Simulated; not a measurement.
Start of a relaxation of zinc blende HgS, (001) cell, strained to CdSe (HgS held in this type, which need not be the stable form; held in plane at the lattice of CdSe):

```
CELL_PARAMETERS angstrom
      4.38166     0.00000     0.00000
      0.00000     4.38166     0.00000
      0.00000     0.00000     5.85565
ATOMIC_POSITIONS crystal
  Hg 0.00000 0.00000 0.00000
  S  0.50000 0.00000 0.25000
  Hg 0.50000 0.50000 0.50000
  S  0.00000 0.50000 0.75000
```

The numbers are results of PBE (plane waves to 420 eV, PAW), not measurements. Scalar-relativistic, without spin–orbit coupling. Its k-point mesh 7×7×5, Fermi–Dirac width 0.01 eV.

Held fixed: cell quantities a, b, angles; free forces relaxed under 0.01 eV/Å.

Question: What does it relax into, and how much energy is released?

Answer: The energy falls by 0.015 eV, and the end has space group I-4m2, which the start had and the run cannot lower.

```
CELL_PARAMETERS angstrom
      4.38166     0.00000     0.00000
      0.00000     4.38166     0.00000
      0.00000     0.00000     5.68264
ATOMIC_POSITIONS crystal
  Hg 0.00000 0.00000 0.00000
  S  0.50000 0.00000 0.25000
  Hg 0.50000 0.50000 0.50000
  S  0.00000 0.50000 0.75000
```
